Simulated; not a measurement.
Pd: response to strain

The parent structure is Pd in the fcc (Cu type) structure (space group Fm-3m, No. 225; a = 3.945 Å; relaxed with 0.1 eV smearing). Axes: x, y, z lie along the cube axes.

Strains are applied to the cell and any free atomic positions relax.

Level of theory: PBE, PAW, cutoff 420 eV, no spin-orbit coupling.

Candidates:
(a) uniaxial strain ε_zz = −0.50 %
(b) uniaxial strain ε_zz = −1.50 %
(c) uniaxial strain ε_zz = −3.00 %
(d) uniaxial strain ε_zz = −2.50 %
(e) uniaxial strain ε_zz = −2.00 %

Notes on the quantities. energy relative to the base: free energy F.

### Question
Order them by energy relative to the base, highest first.

### Answer
(c) uniaxial strain ε_zz = −3.00 % (+9.3 meV/atom), (d) uniaxial strain ε_zz = −2.50 % (+6.4 meV/atom), (e) uniaxial strain ε_zz = −2.00 % (+4.0 meV/atom), (b) uniaxial strain ε_zz = −1.50 % (+2.2 meV/atom), (a) uniaxial strain ε_zz = −0.50 % (+0.2 meV/atom)

No phonon test of stability was made. All final runs are without spin polarisation.
